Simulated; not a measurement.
For Ta₂O₅ (Pbam, No. 55, 14 atoms in the cell; start mp-1104837), LDA (plane waves, PAW) gives:

```
Property               Result
---------------  ------------
cohesive energy  8.60 eV/atom
band gap              2.13 eV
```

Q: What does r²SCAN+rVV10 (plane waves, PAW) give for the same quantities?

A: 
- cohesive energy: 7.52 eV/atom (falls by 1.08 eV/atom)
- band gap: 2.68 eV (rises by 0.55 eV)

Changes are worked out from the printed values.

Unless a cell is named, each level is at its own relaxed cell (LDA 11.98, r²SCAN+rVV10 12.22 Å³/atom).

Levels without +SOC leave out spin–orbit coupling, which shifts energies and cells of such heavy elements.

Spin–orbit coupling is included only where a level's name says +SOC; with heavier elements it mostly lowers gaps and can invert bands. Density-functional gaps are differences of (generalised) Kohn–Sham levels.

Caveats: the relaxation could not lower the start's symmetry, so the cell can be a saddle point above a distorted one (LDA, r²SCAN+rVV10). The program's density-functional and Hartree–Fock values are scalar-relativistic unless marked +SOC, with PAW data made under PBE.

A start named mp-… is a Materials Project structure, which need not be a measured phase.
